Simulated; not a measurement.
Structures of equal composition on the (115) surface of silicon: 2 pairs of surface atoms bonded, H on both atoms of one pair (paired Si at depth 0.0 Å) alone; 2 pairs of surface atoms bonded, H on both atoms of one pair (paired Si at depth 1.1 Å) alone. The slabs share one bottom face, and each structure is named by its start. These are constructed structures in small cells; real faces may alloy, dewet or reconstruct in larger ones, and not all known structures of the face are among them. Slabs of about 16 Å, Fermi-Dirac smearing of 0.025 eV. Bottom of the slabs: built like the top, H on every dangling bond, free. Relaxed from the named starts with such symmetry as they have, on meshes of like density; energies extrapolated to zero smearing; spin only where a row says so; no spin-orbit coupling, no U. Brackets mark spin-polarised runs, whose order is one that fits the cell. Where a second, spin-polarised start was run, the lower counts.

Method: PBE (plane waves to 420 eV, PAW).

**Question.** Order them by energy per 1x1 cell (lowest first) at the level PBE.

**Answer.** 2 pairs of surface atoms bonded, H on both atoms of one pair (paired Si at depth 1.1 Å) alone (0.000 eV, gap 0.80 eV on the mesh), 2 pairs of surface atoms bonded, H on both atoms of one pair (paired Si at depth 0.0 Å) alone (0.401 eV, gap 0.26 eV on the mesh)
